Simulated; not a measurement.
## CdTe: isotropic strain +4.98 %

The parent structure is CdTe in the rock salt structure (space group Fm-3m, No. 225; a = 6.0237 Å; a model cell; relaxed with 0.1 eV smearing).

Modification: every lattice vector is stretched by 4.98 %; the atoms relax in the strained cell.

Calculations: PBE-D3(BJ), PAW, 420 eV (no SOC). Γ-centred 17×17×17 mesh, Fermi–Dirac width 0.1 eV.

The volume per atom grows by 4.29 Å³ to 31.61 Å³ and the space group remains Fm-3m (No. 225). The shortest interatomic distance increases by 0.150 Å (3.012 Å → 3.162 Å) and the energy goes up by 85 meV/atom. The pressure goes from zero to -5.5 GPa and the band gap remains zero.

Final structure:

```
CdTe
1.0
    0.00000     3.16182     3.16182
    3.16182     0.00000     3.16182
    3.16182     3.16182     0.00000
Cd Te
1 1
Cartesian
  3.16182   3.16182   3.16182
  0.00000   0.00000   0.00000
```

Whether these cells are dynamically stable was not tested. The base started in Pnma and relaxed to Fm-3m at this level. The final runs are not spin-polarised. This is not the structure that CdTe has at room temperature and ambient pressure.
